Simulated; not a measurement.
The parent structure is Rh in the fcc (Cu type) structure (space group Fm-3m, No. 225; relaxed with 0.1 eV smearing).

```
Rh
1.0
    0.00000     1.89079     1.89079
    1.89079     0.00000     1.89079
    1.89079     1.89079     0.00000
Rh
1
Cartesian
  0.00000   0.00000   0.00000
```

Cartesian axes are those of the cell as printed.

Level of theory: DFT with PBEsol, PAW potentials and a 420 eV plane-wave cutoff, no spin-orbit coupling.

Strains are applied to the cell and any free atomic positions relax.

One change was made to it. Results:

The pressure (mean of the normal stresses, compression positive) goes from zero to 0.6 GPa; the energy rises by 14 meV/atom.

Q: Name the change that was made.
A) tensor shear ε_xy = +0.57 %
B) tensor shear ε_xy = +1.14 %
C) tensor shear ε_xy = +2.00 %

A: C, tensor shear ε_xy = +2.00 %. For comparison, the energy relative to the base in the other runs: tensor shear ε_xy = +1.14 % gives +4.6 meV/atom; tensor shear ε_xy = +0.57 % gives +1.1 meV/atom.

Whether these cells are dynamically stable was not tested. All final runs are without spin polarisation.
